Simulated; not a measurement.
Start of a relaxation of (ZnS)7/(CdS)7 wurtzite (11-20) superlattice on ZnS (ZnS held in this type, which need not be the stable form):

```xyz
56
Lattice="6.6598 0.0000 0.0000 0.0000 6.3057 0.0000 0.0000 0.0000 29.0135" Properties=species:S:1:pos:R:3 pbc="T T T"
Zn     0.0000     0.0000     0.0000
S      0.0000     2.3709     0.0000
Zn     4.4398     3.1528     0.0000
S      4.4398     5.5238     0.0000
Zn     3.3299     0.0000     1.9226
S      3.3299     2.3709     1.9226
Zn     1.1100     3.1528     1.9226
S      1.1100     5.5238     1.9226
Zn     0.0000     0.0000     3.8452
S      0.0000     2.3709     3.8452
Zn     4.4398     3.1528     3.8452
S      4.4398     5.5238     3.8452
Zn     3.3299     0.0000     5.7677
S      3.3299     2.3709     5.7677
Zn     1.1100     3.1528     5.7677
S      1.1100     5.5238     5.7677
Zn     0.0000     0.0000     7.6903
S      0.0000     2.3709     7.6903
Zn     4.4398     3.1528     7.6903
S      4.4398     5.5238     7.6903
Zn     3.3299     0.0000     9.6129
S      3.3299     2.3709     9.6129
Zn     1.1100     3.1528     9.6129
S      1.1100     5.5238     9.6129
Zn     0.0000     0.0000    11.5355
S      0.0000     2.3709    11.5355
Zn     4.4398     3.1528    11.5355
S      4.4398     5.5238    11.5355
Cd     3.3299     0.0000    13.6079
S      3.3299     2.3709    13.6079
Cd     1.1100     3.1528    13.6079
S      1.1100     5.5238    13.6079
Cd     0.0000     0.0000    15.8301
S      0.0000     2.3709    15.8301
Cd     4.4398     3.1528    15.8301
S      4.4398     5.5238    15.8301
Cd     3.3299     0.0000    18.0523
S      3.3299     2.3709    18.0523
Cd     1.1100     3.1528    18.0523
S      1.1100     5.5238    18.0523
Cd     0.0000     0.0000    20.2745
S      0.0000     2.3709    20.2745
Cd     4.4398     3.1528    20.2745
S      4.4398     5.5238    20.2745
Cd     3.3299     0.0000    22.4967
S      3.3299     2.3709    22.4967
Cd     1.1100     3.1528    22.4967
S      1.1100     5.5238    22.4967
Cd     0.0000     0.0000    24.7189
S      0.0000     2.3709    24.7189
Cd     4.4398     3.1528    24.7189
S      4.4398     5.5238    24.7189
Cd     3.3299     0.0000    26.9411
S      3.3299     2.3709    26.9411
Cd     1.1100     3.1528    26.9411
S      1.1100     5.5238    26.9411
```

Method: PBE (plane waves to 420 eV, PAW). No spin–orbit coupling. Its k-point mesh 4×4×1, Fermi–Dirac width 0.01 eV.

Held fixed: cell quantities a, b, angles; free forces relaxed under 0.02 eV/Å.

Problem. What does it relax into, and how much energy is released?

Solution. The energy falls by 3.031 eV, and the end has space group Pmc2_1, which the start had and the run cannot lower.

```xyz
56
Lattice="6.6598 0.0000 0.0000 0.0000 6.3057 0.0000 0.0000 0.0000 29.5654" Properties=species:S:1:pos:R:3 pbc="T T T"
Zn    -0.0420    -0.0281     0.1159
S      0.0097     2.3117     0.1522
Zn     4.4818     3.1248     0.1159
S      4.4302     5.4645     0.1522
Zn     3.3150    -0.0308     2.0470
S      3.3372     2.3255     2.0168
Zn     1.1249     3.1220     2.0470
S      1.1026     5.4783     2.0168
Zn    -0.0036    -0.0377     3.9482
S      0.0042     2.3247     3.9588
Zn     4.4434     3.1151     3.9482
S      4.4357     5.4775     3.9588
Zn     3.3257    -0.0353     5.8774
S      3.3343     2.3268     5.8774
Zn     1.1142     3.1176     5.8774
S      1.1055     5.4796     5.8774
Zn    -0.0036    -0.0377     7.8067
S      0.0042     2.3247     7.7961
Zn     4.4434     3.1151     7.8067
S      4.4357     5.4775     7.7961
Zn     3.3150    -0.0308     9.7079
S      3.3372     2.3255     9.7381
Zn     1.1249     3.1220     9.7079
S      1.1026     5.4783     9.7381
Zn    -0.0420    -0.0281    11.6390
S      0.0097     2.3117    11.6027
Zn     4.4818     3.1248    11.6390
S      4.4302     5.4645    11.6027
Cd     3.3179    -0.0380    13.7387
S      3.5732     2.4864    13.7144
Cd     1.1220     3.1149    13.7387
S      0.8666     5.6392    13.7144
Cd    -0.0554    -0.0315    16.0263
S      0.2770     2.4778    16.0588
Cd     4.4952     3.1214    16.0263
S      4.1629     5.6306    16.0588
Cd     3.2535    -0.0166    18.3585
S      3.6218     2.4825    18.3478
Cd     1.1863     3.1363    18.3585
S      0.8181     5.6353    18.3478
Cd    -0.0717    -0.0269    20.6601
S      0.2913     2.4769    20.6601
Cd     4.5115     3.1259    20.6601
S      4.1485     5.6297    20.6601
Cd     3.2535    -0.0166    22.9617
S      3.6218     2.4825    22.9725
Cd     1.1863     3.1363    22.9617
S      0.8181     5.6353    22.9725
Cd    -0.0554    -0.0315    25.2939
S      0.2770     2.4778    25.2614
Cd     4.4952     3.1214    25.2939
S      4.1629     5.6306    25.2614
Cd     3.3179    -0.0380    27.5815
S      3.5732     2.4864    27.6058
Cd     1.1220     3.1149    27.5815
S      0.8666     5.6392    27.6058
```
